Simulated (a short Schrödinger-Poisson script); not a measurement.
Stack: symmetric double-gate stack, ZrO2 on p-type Si(110), at 300 K.

```tsv
layer	material	thickness (nm)	Na (cm⁻³)
1	ZrO2	13.2	-
2	Si	2	4e17
3	ZrO2	13.2	-
```

The device is made up for the run: typed textbook-type constants, with dimensions and the other settings drawn at random. ZrO2: permittivity 25, conduction-band edge (eV) 1.45, gap (eV) 5.7, electron mass (mₑ) 0.3. Si: permittivity 11.7, conduction-band edge (eV) 0, gap (eV) 1.124, Nv at 300 K (cm⁻³) 3.1e19.

Channel valleys (confinement mass, in-plane density-of-states mass, number): Δ4 0.315, 0.324, 4; Δ2 0.19, 0.417, 2. At the gates, both at one voltage, the conduction-band edge of layer 1 lies 1.53 eV − eVg above the Fermi level of the channel. Gaps are held at their typed values at every temperature. Mesh 0.03 nm at interfaces.

From a short Schrödinger-Poisson script (our own, NumPy): 1D Poisson equation in equilibrium, electrons quantum, Hartree (BenDaniel-Duke, 12 states a valley, the channel's in-plane mass for all, wave functions ending at the dielectric), parabolic valleys, classical holes, full ionisation, no traps, pinning or gate leakage.

The same stack at other levels of the model or other numerical settings:

```csv
run,sheet density of all electrons at Vg = 1.5 V (cm⁻²),sheet density of all electrons at Vg = 0.3 V (cm⁻²),capacitance of both gates at Vg = 1.5 V (μF/cm²),rough cost against the base
base,2.08e13,3.07e11,2.93,about 1
"electrons treated as classical, Boltzmann",(withheld),4.41e12,3.23,0.1
"electrons treated as classical, Fermi-Dirac",2.67e13,(withheld),(withheld),0.3
mesh six times as coarse,2.08e13,3.16e11,2.93,0.4
one subband a valley,2.08e13,3.07e11,2.93,about 1
```

Q: Complete the blanks.

A: 
- electrons treated as classical, Boltzmann, sheet density of all electrons at Vg = 1.5 V (cm⁻²): 2.79e13
- electrons treated as classical, Fermi-Dirac, sheet density of all electrons at Vg = 0.3 V (cm⁻²): 4.28e12
- electrons treated as classical, Fermi-Dirac, capacitance of both gates at Vg = 1.5 V (μF/cm²): 3.07

The classical rows ignore confinement, and Boltzmann statistics overrate the density once the band edge passes the Fermi level.
